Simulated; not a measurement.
## A self-consistent single point of a (001) slab of Li2ZrN2 (cut from a parent of space group no. 164; 10 atoms in the cell) with the unnamed code

Computed with PBEsol, default PAW files made with PBE (plane waves; the unnamed code).

Input:

Unnamed-code input:
```yaml
crystal:
  lattice:
    - [3.288145, 0.000000, 0.000000]
    - [-1.644072, 2.847617, 0.000000]
    - [0.000000, 0.000000, 23.631117]
  atoms:
    - { symbol: Li, position: [0.666667, 0.333333, 0.473148] }
    - { symbol: Li, position: [0.333333, 0.666667, 0.296220] }
    - { symbol: Zr, position: [0.000000, 0.000000, 0.384684] }
    - { symbol: N, position: [0.666667, 0.333333, 0.333231] }
    - { symbol: N, position: [0.333333, 0.666667, 0.436137] }
    - { symbol: Li, position: [0.666667, 0.333333, 0.703780] }
    - { symbol: Li, position: [0.333333, 0.666667, 0.526852] }
    - { symbol: Zr, position: [0.000000, 0.000000, 0.615316] }
    - { symbol: N, position: [0.666667, 0.333333, 0.563863] }
    - { symbol: N, position: [0.333333, 0.666667, 0.666774] }
basis:
  ecutwfc: 420.0
kpoints:
  mp_grid:
    grid: [8, 8, 1]
hamiltonian:
  xc: pbesol
  pseudopotentials:
    kind: paw
scf:
  occupations:
    method: fermi_dirac
    width: 0.02
output:
  forces: true
  eigenvalues: true
  stress: true
```

Log, with long lists cut:

```
WARN the atoms were moved onto the symmetric positions of the space group found under crystal.symmetry.tolerance 1.0e-5 (fractional …
WARN dft: RAYON_NUM_THREADS=1 ignored (pool sized by the plan → 1); use --threads N
Pseudopotentials: kind: paw
Pseudopotential: Li, paw, valence charge 3
Pseudopotential: Zr, paw, valence charge 12
Pseudopotential: N, paw, valence charge 5
Crystal: 10 atoms, lattice volume = 221.267 Å³
Basis set: ecut = 420 eV, 4375 PW (Γ), exchange–correlation on 48×48×320 points (8 copies of the dense FFT grid, shifted against one another)
Bands: 38, of which v1, the nominal top of the filled ones, is band 28 counted from 1 (27 counted from 0)
Symmetry: 12 space group operations
Space group: P-3m1 (ITA 164), of the structure as read, at distance tolerance 6.0e-5 Å
k-points: 10 of 64
PAW frozen core: Zr, regenerated for the run's functional, and the local potential with it
PAW frozen core: N, regenerated for the run's functional, and the local potential with it
Initial density: superposition of atomic densities (neutral atoms: chi_scale 0, normalization atom), corrected by the library's trained network
Initial wavefunctions: pseudopotential atomic-orbital guess
Eigensolver: davidson
Functional: x = pbesol(κ = 0.804, μ = 0.12345679012345678), c = pbesol(β = 0.046)
SCF iter   1: F=—  HF=-10594.875812 eV  |F-HF|=—  |Δ(HF+E_count)|=         —  Δρ=8.38e-3  dr2=2.35e-1  ethr=1.77e-3  ⟨swp⟩=6.7  Hψ=1720  notcnv=0  defer=1
all-band conjugate gradients solve this SCF's bands
preconditioner: auto → none
SCF iter   2: F=—  HF=-10594.948860 eV  |F-HF|=—  |Δ(HF+E_count)|=   7.30e-2  Δρ=1.02e-2  dr2=8.19e-1  ethr=4.20e-4  ⟨swp⟩=3.2  Hψ=748  notcnv=0  defer=38  recentre
SCF iter   3: F=—  HF=-10594.840673 eV  |F-HF|=—  |Δ(HF+E_count)|=   1.08e-1  Δρ=2.80e-3  dr2=6.67e-2  ethr=4.20e-4  ⟨swp⟩=3.2  Hψ=630  notcnv=0  defer=38
SCF iter   4: F=—  HF=-10594.832685 eV  |F-HF|=—  |Δ(HF+E_count)|=   7.99e-3  Δρ=9.92e-4  dr2=2.49e-3  ethr=1.19e-4  ⟨swp⟩=2.1  Hψ=511  notcnv=0  defer=45
SCF iter   5: F=—  HF=-10594.833041 eV  |F-HF|=—  |Δ(HF+E_count)|=   3.56e-4  Δρ=2.44e-4  dr2=4.34e-4  ethr=4.45e-6  ⟨swp⟩=3.0  Hψ=683  notcnv=0  defer=45
SCF iter   6: F=—  HF=-10594.833023 eV  |F-HF|=—  |Δ(HF+E_count)|=   1.86e-5  Δρ=1.42e-4  dr2=2.90e-5  ethr=7.76e-7  ⟨swp⟩=2.0  Hψ=454  notcnv=0  defer=45
SCF iter   7: F=—  HF=-10594.832980 eV  |F-HF|=—  |Δ(HF+E_count)|=   4.28e-5  Δρ=5.55e-5  dr2=5.87e-6  ethr=5.17e-8  ⟨swp⟩=3.0  Hψ=715  notcnv=0  defer=45
SCF iter   8: F=—  HF=-10594.832985 eV  |F-HF|=—  |Δ(HF+E_count)|=   5.24e-6  Δρ=1.39e-5  dr2=4.92e-7  ethr=1.05e-8  ⟨swp⟩=2.0  Hψ=460  notcnv=0  defer=45
SCF iter   9: F=—  HF=-10594.832986 eV  |F-HF|=—  |Δ(HF+E_count)|=   4.56e-7  Δρ=3.45e-6  dr2=1.05e-7  ethr=1.79e-10  ⟨swp⟩=14.1  Hψ=1955  notcnv=0
SCF iter  10: F=-10594.832986 eV  HF=-10594.832986 eV  |F-HF|=2.06e-9  |Δ(HF+E_count)|=   2.38e-8  Δρ=1.12e-6  dr2=9.27e-9  ethr=1.79e-10  ⟨swp⟩=6.6  Hψ=1290  notcnv=0
SCF 1 converged in 10 iterations: F = -10594.832986 eV  dr2 = 9.27e-9
SCF converged after 10 iterations
Free energy (F): -10594.832986 eV
Harris-Foulkes:  -10594.832986 eV  (|F-HF|=2.06e-9)
Internal energy: -10594.832986 eV  (E = F + TS)
E sigma→0 (E₀):  -10594.832986 eV
Fermi energy:    3.676778 eV
--- Per-component energies (eV) ---
  E_band       = -835.000322
  E_kinetic    = 1277.404119
  E_local      = -39958.593880  (includes V_loc(G=0)·N_el)
  E_nonlocal   = 206.076227
  E_hartree    = 19334.166111
  E_xc         = -606.413081
  E_vxc        = -746.304761  (∫ρ·V_xc dr)
  E_paw        = -6364.827525  (= ΣΔE_a)
  E_vpaw       = -281.902875  (= ΣTr[D̂ρ^β])
  E_aug_tail   = 0.000438  (compensation charges beyond the density's cutoff)
  E_ewald      = 15516.910769
  E_core_change = 0.443836  (= ΣΔE_core)
  E_smearing   = -0.000000  (= −TS)
  E_closure    = -0.000000  (closes the sum)
  Σ components = -10594.832986   (vs F -10594.832986, Δ=0.00e0)
--- Forces (eV/Å), atoms counted from 1 ---
  atom   1  Li     0.00000000    -0.00000000    -0.06955490
  atom   2  Li    -0.00000000    -0.00000000     0.12219635
  atom   3  Zr    -0.00000000     0.00000000    -0.03578380
  atom   4  N     -0.00000000     0.00000000     0.23963276
  atom   5  N      0.00000000    -0.00000000    -0.20385262
  atom   6  Li     0.00000000     0.00000000    -0.12219635
  atom   7  Li    -0.00000000     0.00000000     0.06955490
  atom   8  Zr     0.00000000     0.00000000     0.03578380
  atom   9  N     -0.00000000     0.00000000     0.20385262
  atom  10  N      0.00000000    -0.00000000    -0.23963276
  max |Σ_I F_I| component: 2.78e-17 eV/Å
--- Stress (GPa, compression-positive) ---
       -3.360833       0.000000       0.000000
        0.000000      -3.360833      -0.000000
        0.000000      -0.000000      -1.569638
  P = ⅓ Tr σ = -2.7638 GPa (-27.638 kbar)
  The stress holds the Pulay correction. Without it, at fixed plane waves, as pw.x and ABINIT print it: P = -2.9313 GPa
--- Band table (eV; the first three rows and the last of 10) ---
  k-point 0: bands = ["-44.7958", "-44.7957", "-41.1819", "-41.1819", "-40.6113", "-40.4259", "-23.0645", "-23.0645", "-22.5671", "-22.5671", "-22.5670", "-22.5670", "-10.2552", "-10.2132", "-8.7966", "-8.7215", "-1.2095", "-0.6864", "0.3526", [...]
  k-point 1: bands = ["-44.7839", "-44.7838", "-41.1808", "-41.1808", "-40.6039", "-40.4310", "-23.0381", "-23.0381", "-22.6898", "-22.6898", "-22.5915", "-22.5915", "-10.0520", "-10.0084", "-8.8947", "-8.8304", "-0.9911", "-0.4789", "0.0040", [...]
  k-point 2: bands = ["-44.7550", "-44.7550", "-41.1783", "-41.1783", "-40.5838", "-40.4457", "-22.9912", "-22.9908", "-22.9564", "-22.9561", "-22.6499", "-22.6499", "-9.6200", "-9.5762", "-9.0650", "-9.0242", "-0.6230", "-0.3089", "-0.1027", [...]
  k-point 9: bands = ["-44.7053", "-44.7053", "-41.1740", "-41.1740", "-40.5229", "-40.4974", "-23.2066", "-23.2064", "-22.9896", "-22.9895", "-22.8595", "-22.8588", "-9.2661", "-9.2590", "-8.9113", "-8.9093", "-0.6330", "-0.4795", "-0.0452", [...]
```

The run converged in 10 iterations.

The starting cell comes from a database of computed structures (which also holds hypothetical and non-ambient phases and stackings), without a prior relaxation at this level. The slab is cut from that crystal, and its faces are unrelaxed. Its lattice was rescaled by up to half a per cent. Spin polarisation is off, though cut faces can carry moments; a gap of a slab can lie between surface states.
